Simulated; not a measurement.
cubic perovskite SrTiO3, (001) cell, strained to KNbO3 (untilted and non-polar, as the cell's symmetry holds it, where a distortion can lie lower; held in plane at the lattice of KNbO3): strain +2.29 and +2.29 % in plane, -1.33 % along the normal after relaxing.

```yaml
crystal:
  lattice:
    - [4.02643, 0.00000, 0.00000]
    - [0.00000, 4.02643, 0.00000]
    - [0.00000, 0.00000, 3.88411]
  atoms:
    - { symbol: Sr, position: [0.00000, 0.00000, 0.00000] }
    - { symbol: O, position: [0.50000, 0.50000, 0.00000] }
    - { symbol: Ti, position: [0.50000, 0.50000, 0.50000] }
    - { symbol: O, position: [0.50000, 0.00000, 0.50000] }
    - { symbol: O, position: [0.00000, 0.50000, 0.50000] }
```

Values marked by level come from PBE (plane waves to 420 eV, PAW); r2SCAN (plane waves to 500 eV, PAW); HSE06 (plane waves to 420 eV, PAW). Geometries and values that name no level are of the first. No spin–orbit coupling; the runs are not spin-polarised; PBE gaps are too small against experiment. Its k-point mesh 8×8×8, Fermi–Dirac width 0.01 eV. HSE06 ran on meshes of its own (5×5×5); its edges and gaps are taken over the mesh and over extra points off it, mostly where PBE has its edges.

All levels ran on one geometry.

```json
[
 {"level": "PBE", "mesh": "8×8×8", "gap (eV)": "1.73", "valence edge over the mean potential (eV)": "5.55", "conduction edge (eV)": "7.28"},
 {"level": "r2SCAN", "mesh": "8×8×8", "gap (eV)": "2.09", "valence edge over the mean potential (eV)": "5.22", "conduction edge (eV)": "7.31"},
 {"level": "HSE06", "mesh": "5×5×5", "gap (eV)": "…", "valence edge over the mean potential (eV)": "…", "conduction edge (eV)": "…"}
]
```

Problem. Fill in the missing entries.

Solution. 
- HSE06, gap (eV): 3.16
- HSE06, valence edge over the mean potential (eV): 4.53
- HSE06, conduction edge (eV): 7.69
